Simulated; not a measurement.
Surface energy of the (21-32) surface of hcp Hf in its 1x1 cell, outermost plane spacing 0.32 Å in the ideal cut (one of several cuts of this face), worked from total energies, which count from the potentials' own zero.

Method: PBE (plane waves to 420 eV, PAW).

Slab: 22 atoms, 10.0 Å thick at the start (thin: gaps and levels are the slab's own); k 7x5x1, smearing 0.1 eV, dipole-corrected; all atoms relaxed; start symmetry kept, larger cells not searched; no spin, no spin-orbit, no U.

| quantity | value |
|---|---|
| slab, Hf22 | -345858.7912 eV |
| bulk cell, Hf2, on the slab's in-plane mesh | -31442.7228 eV |
| area of one face | 46.504 Å² |

Q: What surface energy follows, as the mean over the slab's two faces?

A: the slab holds N = 11 bulk cells, so E(slab) − N·E(bulk) = 11.160 eV. Divided by 2A = 93.01 Å² this is 120.0 meV/Å², and with 1 eV/Å² = 16.02 J/m², γ = 1.92 J/m².
